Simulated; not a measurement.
# Computed paths: interstitial P in silicon with all lengths changed by -1 %, charge state -1

Consider interstitial P in silicon with all lengths changed by -1 %, charge state -1. The numbers are results of PBE, PAW (plane waves to 420 eV), not measurements.

64-site cell at the strained lattice (strain from the relaxed PBE one, atoms relaxed), a 2×2×2 k-point mesh shifted by half a step, smearing 0.01 eV, spin-restricted, no finite-size correction. Energies are static. The charge state is imposed; whether it is stable for some Fermi level was not computed. Sites that were not tried may lie lower.

Barriers: single points on a 3×3×3 k-point mesh shifted by half a step at the bands' geometries.

| Route | Start site over the lowest site run (eV) | Hop (Å) | Forward barrier (eV) | Backward barrier (eV) | Neighbours at the start | Neighbours at the saddle | Saddle order | Forward, on the band's own sampling (eV) |
|---|---|---|---|---|---|---|---|---|
| P moves alone to another site | 0.00 | 1.25 | 0.10 | 0.10 | 2 Si at 2.18, 2 Si at 2.55, 2 Si at 2.81 Å | Si at 2.15, Si at 2.20, Si at 2.61, 2 Si at 2.79 Å | not checked, on a symmetry element | 0.09 |
| P moves alone to another site (a rearrangement that moves the defect's centre by under 1 Å) | 0.09 | 1.63 | 0.52 | 0.52 | Si at 2.21, Si at 2.24, Si at 2.26, Si at 2.84 Å | 2 Si at 2.18, Si at 2.20 Å | not checked, on a symmetry element | 0.49 |

Paths come from climbing-image nudged elastic band runs. Of the routes that converged and passed our checks, the lowest saddle point lies 0.098 eV above the lowest of the sites run (P moves alone to another site); other sites and other routes may lie lower (one split start was run, and its relaxed site lies 0.09 eV above the lowest). A band can be held on a symmetry element, so unchecked saddle points there may be too high. A further band (a concerted move, in which Si travels most (a rearrangement that moves the defect's centre by under 1 Å), 0.95 Å) gave 0.61 eV forward on its own sampling, 0.61 eV above the lowest site run, but at one of its points the charge lies in the host's bands or the defect's levels are part-filled, so it is not taken as a result.
